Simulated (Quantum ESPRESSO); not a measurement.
Quantum ESPRESSO run on BaW₆O₁₈ (P1, 25 atoms in the cell): self-consistent single point.

Method: PBEsol, GBRV 1.5 ultrasoft (PBESOL) pseudopotentials (plane waves; Quantum ESPRESSO).

The change in words: lattice scaled by 0.985; ecutwfc: 40 Ry → 24 Ry; ecutrho: 320 Ry → 192 Ry. Reference geometry:
```xyz
25
Lattice="7.4075 0.0000 0.0000 -3.7037 6.4151 0.0000 0.0000 0.0000 7.6190" Properties=species:S:1:pos:R:3 pbc="T T T"
Ba    -0.0596    -0.0563     4.2622
W     -1.8742     3.3075     5.7550
W      1.8094     3.2362     5.7296
W      3.7555     0.0216     5.6964
W     -1.7723     3.1727     1.8748
W      1.9547     3.2635     1.9954
W      3.6051     0.0498     1.9212
O     -1.8106     3.1371     7.5482
O      1.8723     3.2615     7.7014
O      3.6526    -0.0605     7.6144
O     -1.9095     3.1711     3.8818
O      1.8858     3.2203     3.7996
O      3.7171    -0.0217     3.7965
O     -1.3365     5.0406     1.9726
O     -0.0066     2.6646     1.9651
O      1.3218     5.0446     1.9395
O      5.0636     1.3642     1.9130
O      2.3375     1.3585     1.9773
O      3.7013     3.7646     1.8727
O     -1.3803     5.0789     5.6695
O      0.0030     2.6344     5.6586
O      1.4444     5.0357     5.6979
O      5.0754     1.3411     5.6432
O      2.3333     1.3356     5.6621
O      3.6543     3.7851     5.6281
```

Reference input (self-consistent single point, DFT, PBEsol, plane waves, GBRV 1.5 ultrasoft (PBESOL) pseudopotentials): ecutwfc = 40 Ry; ecutrho = 320 Ry; occupations = smearing; smearing = mp; degauss = 0.0147 Ry; potentials = {Ba: ba_pbesol_v1.uspp.F.UPF, W: w_pbesol_v1.2.uspp.F.UPF, O: o_pbesol_v1.2.uspp.F.UPF}; K_POINTS = automatic 3 3 3 0 0 0; conv_thr = 1e-10 Ry. This run's input differs from it in these lines:

```diff
@@ -12,4 +12,4 @@
   ntyp = 3
-  ecutwfc = 40
-  ecutrho = 320
+  ecutwfc = 24
+  ecutrho = 192
   occupations = 'smearing'
@@ -54,5 +54,5 @@
 CELL_PARAMETERS angstrom
-   7.40749000     0.00000000     0.00000000
-  -3.70374500     6.41507500     0.00000000
-   0.00000000     0.00000000     7.61896000
+   7.29637800     0.00000000     0.00000000
+  -3.64818900     6.31884900     0.00000000
+   0.00000000     0.00000000     7.50467600
```

Output, abridged:

```
     Self-consistent Calculation

     iteration #  1     ecut=    24.00 Ry     beta= 0.70

     negative rho (up, down):  4.519E-01 0.000E+00

     total energy              =   -1600.37627995 Ry
     estimated scf accuracy    <       8.02501049 Ry

     iteration #  2     ecut=    24.00 Ry     beta= 0.70

     negative rho (up, down):  4.625E-01 0.000E+00

     total energy              =   -1598.21610197 Ry
     estimated scf accuracy    <      31.61250355 Ry

     iteration #  3     ecut=    24.00 Ry     beta= 0.70

     negative rho (up, down):  4.595E-01 0.000E+00

     total energy              =   -1604.27712712 Ry
     estimated scf accuracy    <       2.54956085 Ry

   [... 18 blocks of this kind left out ...]

     iteration # 22     ecut=    24.00 Ry     beta= 0.70

     negative rho (up, down):  4.535E-01 0.000E+00

     total energy              =   -1604.54144719 Ry
     estimated scf accuracy    <          1.2E-10 Ry

     iteration # 23     ecut=    24.00 Ry     beta= 0.70

     negative rho (up, down):  4.535E-01 0.000E+00
     End of self-consistent calculation

     the Fermi energy is     9.5484 ev

!    total energy              =   -1604.54144719 Ry
     estimated scf accuracy    <          1.1E-11 Ry
     smearing contrib. (-TS)   =      -0.00243124 Ry
     internal energy E=F+TS    =   -1604.53901595 Ry

     convergence has been achieved in  23 iterations

     negative rho (up, down):  4.535E-01 0.000E+00

     Forces acting on atoms (cartesian axes, Ry/au):

     atom    1 type  1   force =    -0.00093841    0.00724703    0.00496794
     atom    2 type  2   force =    -0.02247308   -0.05724762   -0.11544242
     atom    3 type  2   force =     0.00288590   -0.10829223    0.09974668
     atom    4 type  2   force =    -0.01318007    0.03974021    0.04523175
     atom    5 type  2   force =    -0.00667226   -0.03311922    0.06585660
   [... lines left out ...]
     Total force =     0.405081     Total SCF correction =     0.000013
   [... lines left out ...]

     negative rho (up, down):  4.535E-01 0.000E+00
          total   stress  (Ry/bohr**3)                   (kbar)     P=     -318.44
  -0.00221746   0.00004965  -0.00000780         -326.20        7.30       -1.15
   0.00004965  -0.00215720  -0.00001384            7.30     -317.33       -2.04
  -0.00000780  -0.00001384  -0.00211941           -1.15       -2.04     -311.78

   JOB DONE.
```

The run converged in 23 iterations. Against the reference run the free energy goes up by 786 meV/atom, the pressure goes from -0.43 to -31.84 GPa and the largest force goes from 3.850 to 4.199 eV/Å. The rise in energy and the strongly negative pressure come mainly from the cutoff of 24 Ry, which is too low for these pseudopotentials (incomplete basis, Pulay stress). Compression alone would raise the pressure.

The starting cell comes from a database of computed structures (which also holds hypothetical and non-ambient phases and stackings), without a prior relaxation at this level. Its atoms were displaced at random from the sites of space group no. 157. For this run, on top of that: lattice scaled by 0.985. Spin polarisation is off. Forces in this geometry exceed 1 eV/Å.

Cost on one core of a shared machine: roughly 10 min.
